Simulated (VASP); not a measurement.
# BN: shear stress against shear

BN (layered hexagonal, P6_3/mmc, 10.456 Å³/atom and stress up to 0.29 GPa in the relaxed cell, c along z) under an engineering shear γ in the xy plane. PBE in VASP (plane waves, PAW), 600 eV, 18×18×6 Γ-centred mesh, Gaussian smearing 0.05 eV; ions are relaxed, or left where forces stay under 0.02 eV/Å, within the symmetry of each cell. Against the start cell, which lies near the measured one, the relaxed cell differs by 15.7 % in volume and 14.8 % in c; the values below rest on it. Stress is positive for a compressed cell.

Here s stands for strain and y for shear stress.

| strain (%) | shear stress (GPa) |
|---|---|
| 0.00 | 0.00 |
| 0.50 | -1.47 |
| 1.00 | -2.94 |
| 1.50 | -4.41 |
| 3.00 | ? |

**Question.** Using a straight line, estimate the missing y at s = 3.00 from the other rows, showing the fit.

**Answer.** Means: s 0.75000, y -2.205. About the means, the sum of products is -3.6750 and the sum of squares of s is 1.2500; the slope is their ratio. Least squares gives y = 0.000 - 2.9400·s. Residuals (row less fit): 0.000, 0.000, 0.000, 0.000; standard error 0.000 (degrees of freedom: 2). The slope gives the elastic constant C66 = 294.0 GPa. At the withheld row, y = 0.000 - 2.9400 × 3.0 = -8.820 GPa. The calculation gives -8.82 GPa, which the fit meets to the printed digits. The row lies outside the fitted rows, so this is an extrapolation. The scatter of the fitted rows lies at the last printed digit.

For BN: without a dispersion term in the relaxation, distances and binding between the weakly bound layers, chains or molecules are unreliable, and so is what depends on them. Rows are the converged runs of the series near zero and its far end, less any whose ions stayed unrelaxed beside relaxed ones; series whose fitted rows scatter by over a few per cent of the range, as at a crossing or softening among them, aren't shown in this form. Most that stay on the fit to the last digits aren't either.
